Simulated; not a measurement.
Consider ZnTe in the zinc blende structure (space group F-43m, No. 216; a = 6.179 Å). Axes: x, y, z lie along the cube axes.

(Cell as relaxed with PBE.)

Levels (PAW): PBE (420 eV, no spin-orbit coupling); PBEsol (420 eV, without spin-orbit coupling).

Each level relaxes its own structure.

| base | PBE | PBEsol |
|---|---|---|
| volume per atom | 29.49 Å³ | 27.90 Å³ |
| lattice parameter a | 617.9 pm | 606.6 pm |
| band gap | 1.08 eV | 1.24 eV |

One thing is altered: biaxial strain −2.08 %, plane normal [110], relaxed out of plane (Cartesian); in-plane vectors clamped, the third vector and the atoms free.

```csv
quantity,PBE,PBEsol
shift of the gap caused by the change,+0.02 eV,0.00 eV
ratio −ε⊥/ε∥,0.73,0.78
"valence-band top at Γ (three highest levels, from the VBM)","0.00, -0.06, -0.22 eV","0.00, -0.07, -0.25 eV"
energy relative to the base (free energy F),+7.1 meV/atom,+7.4 meV/atom
```

PBE's shift of the gap caused by the change lies 0.02 eV above PBEsol's; PBE's ratio −ε⊥/ε∥ lies 0.05 below PBEsol's; PBE's energy relative to the base lies 0.3 meV/atom below PBEsol's. Neither level is exact; PBEsol is the comparison here, not a measurement.

Spin-orbit coupling, missing from the scalar runs, can matter with Te. Gaps are Kohn–Sham eigenvalue differences; semilocal functionals usually give less than the measured gap. Whether these cells are dynamically stable was not tested.
